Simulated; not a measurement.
# Fermi-surface data of Zr2Si under load (space group I4/mcm)

Given:

```xyz
6
Lattice="-3.2006 3.2006 2.5826 3.2006 -3.2006 2.5826 3.2006 3.2006 -2.5826" Properties=species:S:1:pos:R:3 pbc="T T T"
Zr     4.2021     1.0016     0.0000
Zr    -1.0016     2.1990     2.5826
Zr     2.1990     1.0016     2.5826
Zr     1.0016     2.1990     0.0000
Si     0.0000     0.0000     3.8739
Si     0.0000     0.0000     1.2913
```

All values below come from PBEsol, rigid bands (plane waves, PAW, scalar-relativistic). Condition of this run: hydrostatic pressure 10 GPa (the target of the relaxation). Cell: cell and atoms relaxed with PBEsol, then loaded as said.

density of states at the Fermi level: 3.03 states/(eV·cell), both spins
bare Sommerfeld coefficient: 1.19 mJ/(mol of atoms·K²)
Drude plasma energy: 3.3 (x), 3.3 (y), 4.7 (z) eV
root-mean-square Fermi velocity: 4.4e5 m/s
resistivity times τ: 45 (x), 45 (y), 22 (z) ×10⁻²² Ω·m·s

A metal at this level (no band gap); rigid bands, thermally averaged at 300 K, both spins. Spin-orbit coupling is left out. τ is one relaxation time for all states.

Formula and space group known from diffraction (Crystallography Open Database), not checked to be the room-temperature form: Zr2Si under load (space group I4/mcm).
